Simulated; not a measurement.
## HgS: response to strain

Consider HgS in the zinc blende structure (space group F-43m, No. 216; a = 5.992 Å). Axes: x, y, z lie along the cube axes.

Strains are applied to the cell and any free atomic positions relax.

Level of theory: PBE (PAW, no spin-orbit coupling).

Notes on the quantities. energy relative to the base: free energy F; pressure: mean of the normal stresses, compression positive.

```
variant                         energy relative to the base  pressure  shortest interatomic distance
------------------------------  ---------------------------  --------  -----------------------------
base                                             0 meV/atom   0.0 GPa                        2.594 Å
uniaxial strain ε_zz = −3.00 %                +4.8 meV/atom   1.6 GPa                        2.569 Å
uniaxial strain ε_zz = −2.50 %                +3.3 meV/atom   1.3 GPa                        2.573 Å
uniaxial strain ε_zz = −2.00 %                +2.1 meV/atom   1.1 GPa                        2.577 Å
uniaxial strain ε_zz = −1.00 %                +0.5 meV/atom   0.5 GPa                        2.586 Å
uniaxial strain ε_zz = −0.50 %                +0.1 meV/atom   0.3 GPa                        2.590 Å
uniaxial strain ε_zz = +1.00 %                +0.5 meV/atom  -0.5 GPa                        2.603 Å
uniaxial strain ε_zz = +2.00 %                +2.0 meV/atom  -1.0 GPa                        2.612 Å
uniaxial strain ε_zz = +2.50 %                +3.1 meV/atom  -1.2 GPa                        2.616 Å
uniaxial strain ε_zz = +3.00 %                +4.5 meV/atom  -1.4 GPa                        2.621 Å
```

A case with no gap was solved on a k-mesh chosen for an insulator, which is coarse for it. No phonon test of stability was made. The final runs are not spin-polarised.
